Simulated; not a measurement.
The parent structure is ZnO in the wurtzite structure (space group P6_3mc, No. 186; a = 3.2298 Å, c = 5.2148 Å).

Method: DFT with PBEsol, PAW potentials and a 420 eV plane-wave cutoff, without spin-orbit coupling.

Base values:

```
Quantity                  Result
-------------------  -----------
Lattice parameter a      3.230 Å
Smallest direct gap      0.70 eV
c/a ratio                  1.615
Gap character        direct at Γ
```

One thing is altered: every Zn is replaced by Ti, then cell and atoms are relaxed.

### Question
Predict the new lattice parameter a, smallest direct gap, c/a ratio and gap character.

### Answer
The lattice parameter a falls by 0.257 Å (3.230 Å → 2.973 Å); the smallest direct gap falls by 0.40 eV to 0.30 eV; the c/a ratio grows by 0.404, from 1.615 to 2.019; the gap character goes from direct at Γ to indirect, K → K–Γ (11 % along).

No phonon test of stability was made. As relaxed here, TiO is a hypothetical phase, not in the database extracts checked. The final runs are not spin-polarised. Ti²⁺ has two d electrons, so a magnetic state may lie lower, with another cell and gap; the values for TiO hold for the non-magnetic state only. TiO stretched markedly along c on relaxing, but kept the space group P6_3mc and the fourfold coordination of wurtzite.
